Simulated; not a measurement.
A 65-atom cell of Si interstitial started as a split pair with Si + B on the Si site in silicon, charge +1, off equilibrium (a step of a relaxation). Method: PBE, PAW (plane waves to 420 eV). 2×2×2 shifted k-points, no spin polarisation. The relaxation began from the geometry relaxed at the charge before, with small random moves. Other starts of this defect can end lower.

```
65
Lattice="10.940 0.000 0.000 0.000 10.940 0.000 0.000 0.000 10.940" Properties=species:S:1:pos:R:3 pbc="T T T"
Si     0.166     2.589     2.604
B      1.486     1.435     1.457
Si     1.381     4.072     4.070
Si     2.648     0.156     2.629
Si     2.625     2.654     0.184
Si     4.079     1.379     4.070
Si     4.073     4.075     1.383
Si     0.028     0.030     5.467
Si     0.046     2.765     8.221
Si     1.390     1.386     6.842
Si     1.379     4.066     9.666
Si     2.760     0.050     8.216
Si     2.761     2.764     5.479
Si     4.066     1.441     9.635
Si     4.123     4.122     6.851
Si     0.026     5.469     0.029
Si     0.041     8.218     2.760
Si     1.382     6.839     1.385
Si     1.421     9.669     4.094
Si     2.761     5.477     2.753
Si     2.762     8.217     0.039
Si     4.124     6.859     4.120
Si     4.096     9.672     1.407
Si     0.017     5.450     5.443
Si     0.066     8.184     8.174
Si     1.416     6.796     6.787
Si     1.409     9.644     9.652
Si     2.753     5.462     8.244
Si     2.750     8.246     5.459
Si     4.114     6.854     9.581
Si     4.115     9.585     6.849
Si     5.472     0.028     0.026
Si     5.481     2.754     2.760
Si     6.845     1.387     1.387
Si     6.858     4.125     4.119
Si     8.225     0.047     2.759
Si     8.222     2.761     0.048
Si     9.653     1.413     4.106
Si     9.641     4.080     1.370
Si     5.445     0.011     5.443
Si     5.459     2.755     8.236
Si     6.790     1.417     6.794
Si     6.855     4.107     9.589
Si     8.182     0.066     8.178
Si     8.245     2.747     5.455
Si     9.641     1.447     9.638
Si     9.585     4.109     6.846
Si     5.446     5.444     0.008
Si     5.457     8.243     2.755
Si     6.790     6.797     1.419
Si     6.851     9.590     4.105
Si     8.240     5.458     2.755
Si     8.184     8.180     0.065
Si     9.592     6.854     4.112
Si     9.635     9.590     1.422
Si     5.487     5.483     5.489
Si     5.486     8.222     8.213
Si     6.846     6.854     6.851
Si     6.842     9.597     9.594
Si     8.219     5.481     8.216
Si     8.213     8.215     5.487
Si     9.598     6.841     9.600
Si     9.594     9.600     6.838
Si    -1.171    -1.136    -1.128
Si     0.278     0.249     0.288
```

Question: Which atoms (counted from 1) feel the largest forces, and how much energy is released by the end of this relaxation?

Answer: 
| atom | Fx | Fy | Fz | size (eV/Å) |
|---|---|---|---|---|
| Si23 | -0.17 | -0.49 | -0.05 | 0.52 |
| Si39 | 0.03 | -0.11 | 0.49 | 0.50 |
| Si55 | -0.25 | 0.33 | 0.26 | 0.49 |
Relaxation lowers the energy by 0.13 eV.
